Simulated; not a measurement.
# Response to strain in PtSe2

The parent structure is PtSe2 in the CdI2 type structure (space group P-3m1, No. 164; layered; relaxed with 0.1 eV smearing).

```yaml
crystal:
  lattice:
    - [3.77223, 0.00000, 0.00000]
    - [-1.88611, 3.26684, 0.00000]
    - [0.00000, 0.00000, 4.82115]
  atoms:
    - { symbol: Pt, position: [0.00000, 0.00000, 0.00000] }
    - { symbol: Se, position: [0.33333, 0.66667, 0.26550] }
    - { symbol: Se, position: [0.66667, 0.33333, 0.73450] }
```

Strains are applied to the cell and any free atomic positions relax.

All numbers come from PBE-D3(BJ) (PAW; 420 eV plane waves; no spin-orbit coupling).

Candidates:
(a) isotropic strain +1.00 %
(b) isotropic strain −0.50 %
(c) isotropic strain +2.50 %

Notes on the quantities. energy relative to the base: free energy F.

**Question.** Order them by energy relative to the base, lowest first.

**Answer.** (b) isotropic strain −0.50 % (+1.1 meV/atom), (a) isotropic strain +1.00 % (+4.4 meV/atom), (c) isotropic strain +2.50 % (+26 meV/atom)

Stability against distortions was not tested. The final runs are not spin-polarised.
